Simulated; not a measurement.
A computed series for KBr: response to strain

The parent structure is KBr in the rock salt structure (space group Fm-3m, No. 225; a = 6.705 Å). Axes: x, y, z lie along the cube axes.

Strains are applied to the cell and any free atomic positions relax; under biaxial strain the out-of-plane vector relaxes too; under stress the whole cell relaxes.

Level of theory: DFT with PBE, PAW potentials and a 420 eV plane-wave cutoff, without spin-orbit coupling.

Notes on the quantities. energy relative to the base: free energy F.

```csv
change,band gap,energy relative to the base,electron mass,volume per atom
base,4.31 eV,0 meV/atom,0.39 mₑ (at Γ),37.68 Å³
"biaxial strain −0.92 %, plane normal [001], relaxed out of plane",4.35 eV,+0.7 meV/atom,0.39 mₑ (at Γ),37.11 Å³
"biaxial strain +1.40 %, plane normal [001], relaxed out of plane",4.25 eV,+1.4 meV/atom,0.39 mₑ (at Γ),38.57 Å³
"biaxial strain −1.34 %, plane normal [110], relaxed out of plane",4.33 eV,+1.1 meV/atom,0.39 mₑ (at Γ),37.07 Å³
"biaxial strain −1.16 %, plane normal [110], relaxed out of plane",4.33 eV,+0.8 meV/atom,0.39 mₑ (at Γ),37.15 Å³
isotropic strain −3.17 %,4.57 eV,+16 meV/atom,0.37 mₑ (at Γ),34.21 Å³
uniaxial strain ε_yy = −2.07 %,4.36 eV,+1.7 meV/atom,0.38 mₑ (at Γ),36.90 Å³
"uniaxial stress, 3 GPa compression along x",4.39 eV,+20 meV/atom,"0.43 mₑ along x, 0.36 mₑ across (at Γ)",35.98 Å³
"uniaxial stress, 1 GPa tension along z",4.22 eV,+6.5 meV/atom,"0.38 mₑ along z, 0.41 mₑ across (at Γ)",39.04 Å³
tensor shear ε_xy = +2.42 %,4.25 eV,+1.4 meV/atom,0.39 mₑ (at Γ),37.66 Å³
```

Effective masses come from finite differences of ±0.01 Å⁻¹. Beyond what the load breaks, stability against distortions was not tested.
